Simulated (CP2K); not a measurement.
CP2K run on Cu3N (Pm-3m, 4 atoms in the cell): self-consistent single point.

Computed with PBE, GPW, DZVP-MOLOPT-SR-GTH basis, GTH-PBE potentials (GTH_POTENTIALS) (CP2K).

The change in words: lattice scaled by 0.98. Reference geometry:
```yaml
crystal:
  lattice:
    - [3.83607, 0.00000, 0.00000]
    - [0.00000, 3.83607, 0.00000]
    - [0.00000, 0.00000, 3.83607]
  atoms:
    - { symbol: Cu, position: [0.00000, 0.00000, 0.50000] }
    - { symbol: Cu, position: [0.50000, 0.00000, 0.00000] }
    - { symbol: Cu, position: [0.00000, 0.50000, 0.00000] }
    - { symbol: N, position: [0.00000, 0.00000, 0.00000] }
```

Reference input (self-consistent single point, DFT PBE, GPW, DZVP-MOLOPT-SR-GTH basis, GTH-PBE potentials (GTH_POTENTIALS)): CUTOFF = 600 Ry; REL_CUTOFF = 50 Ry; SMEAR/METHOD = GAUSSIAN; SIGMA = 0.272 eV; KPOINTS/SCHEME = MONKHORST-PACK 7 7 7; XC_FUNCTIONAL = PBE; Cu/BASIS_SET = DZVP-MOLOPT-SR-GTH; Cu/POTENTIAL = GTH-PBE-q11; N/BASIS_SET = DZVP-MOLOPT-SR-GTH; N/POTENTIAL = GTH-PBE-q5; METHOD = GPW; EPS_DEFAULT = 1e-10. This run's input differs from it in these lines:

```diff
@@ -63,5 +63,5 @@
     &CELL
-      A 3.83607200 0.00000000 0.00000000
-      B 0.00000000 3.83607200 0.00000000
-      C 0.00000000 0.00000000 3.83607200
+      A 3.75935100 0.00000000 0.00000000
+      B 0.00000000 3.75935100 0.00000000
+      C 0.00000000 0.00000000 3.75935100
       PERIODIC XYZ
```

Output, abridged:

```
 SCF WAVEFUNCTION OPTIMIZATION

  Step     Update method      Time    Convergence         Total energy    Change
     1 NoMix/Diag. 0.30E+00      -     0.54456549      -154.3479607989 -1.54E+02
     2 Broy./Diag. 0.30E+00      -     0.22536417      -156.5017513879 -2.15E+00
     3 Broy./Diag. 0.30E+00      -     0.12331766      -154.3648106518  2.14E+00
     4 Broy./Diag. 0.30E+00      -     0.06386208      -154.1313683613  2.33E-01
     5 Broy./Diag. 0.30E+00      -     0.00884758      -154.2958832914 -1.65E-01
     6 Broy./Diag. 0.30E+00      -     0.00498902      -154.3798454850 -8.40E-02
   [... 7 lines left out ...]
    14 Broy./Diag. 0.30E+00      -     0.00000814      -154.2796128600  1.32E-05
    15 Broy./Diag. 0.30E+00      -     0.00000283      -154.2794603213  1.53E-04
    16 Broy./Diag. 0.30E+00      -     0.00000131      -154.2794590200  1.30E-06
    17 Broy./Diag. 0.30E+00      -     0.00000015      -154.2794591395 -1.19E-07
  *** SCF run converged in    17 steps ***

  Overlap energy of the core charge distribution:               0.00000032699203
  Self energy of the core charge distribution:               -218.05893848864687
  Core Hamiltonian energy:                                     72.86759252409357
  Hartree energy:                                              16.78289179680640
  Exchange-correlation energy:                                -25.87098091152575
  Smearing free energy correction:                             -0.00002438732896
  Fermi energy:                                                 0.18191546328809

  Total energy:                                              -154.27945913946104
  Total energy (extrapolated to sigma->0):                   -154.27944694579656

                     Mulliken Population Analysis

   [... lines left out ...]

 STRESS| Analytical stress tensor [bar]
 STRESS|                        x                   y                   z
 STRESS|      x        9.80357575976E+04   5.76989864744E-03   5.76989875707E-03
 STRESS|      y        5.76989864744E-03   9.80357866803E+04   5.76990036458E-03
 STRESS|      z        5.76989875707E-03   5.76990036458E-03   9.80360252778E+04
 STRESS| 1/3 Trace                                             9.80358565186E+04
```

The run converged in 17 iterations. Against the reference run the free energy rises by 28.2 meV/atom, the pressure goes from 1.53 to 9.80 GPa and the gap on the mesh goes from 1.110 to 1.013 eV. The odd 7 7 7 mesh leaves out the zone-boundary points R and M, where the band edges of Cu3N lie, so both values are well above the true PBE gap.

The starting cell comes from a database of computed structures (which also holds hypothetical and non-ambient phases and stackings), without a prior relaxation at this level. Its lattice was rescaled by a random factor within 2.5 % of one. For this run, on top of that: lattice scaled by 0.98. Values carry the incompleteness of an atom-centred basis. With a pressure of about 10 GPa the cell is away from its equilibrium volume at this level.

Cost on one core of a shared machine: roughly 90 s.
